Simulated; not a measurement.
Consider SnTe in the rock salt structure (space group Fm-3m, No. 225; a = 6.4093 Å).

Levels (PAW, earlier PAW set): PBE (420 eV, spin-orbit coupling left out); PBE+SOC (420 eV, noncollinear with spin-orbit coupling).

The geometry is relaxed with PBE.

| Property | Value |
|---|---|
| PBE lowest conduction level above the VBM at special points | L 0.05 eV; W 0.86 eV; X 2.39 eV; U 2.92 eV |
| PBE width of the top valence band | 3.49 eV |
| PBE electron mass | 0.032 mₑ along k, 0.13 mₑ across (at L) |

Question: How does going to PBE+SOC change the electron mass, lowest conduction level above the VBM at special points and width of the top valence band?

Answer: The electron mass increases from 0.032 mₑ along k, 0.13 mₑ across to 0.14 mₑ along k, 1.3 mₑ across (at L); the lowest conduction level above the VBM at special points changes from L 0.05 eV; W 0.86 eV; X 2.39 eV; U 2.92 eV to L 0.11 eV; W 0.91 eV; X 2.46 eV; U 2.76 eV; the width of the top valence band decreases by 0.27 eV to 3.22 eV.

Single points use the geometry relaxed with PBE. The spin-orbit shifts are approximate. With Te present, leaving out spin-orbit coupling can change the band edges. The levels and masses belong to the bands next to the band gap. Masses are band curvatures over ±0.01 Å⁻¹ around the edge. Along k means along the line from Γ to the band edge. Stability against distortions was not tested.
